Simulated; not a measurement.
**Antifluorite K2S**

The numbers are results of G0W0@r²SCAN (plane waves, hard PAW, contour deformation, complete-basis limit), not measurements.

Settings: largest k mesh 6×6×6 (not extrapolated in the mesh).

Cell: measured lattice: a = 7.3910 Å, b = 7.3910 Å, c = 7.3910 Å, α = 90.00°, β = 90.00°, γ = 90.00°.

```yaml
band_gap: 4.28 eV (indirect)
```

Note: cell and atoms aren't relaxed at this level; the gap holds a correction of +0.16 eV to the complete basis.

The result took about 60 core-minutes (a rough figure).
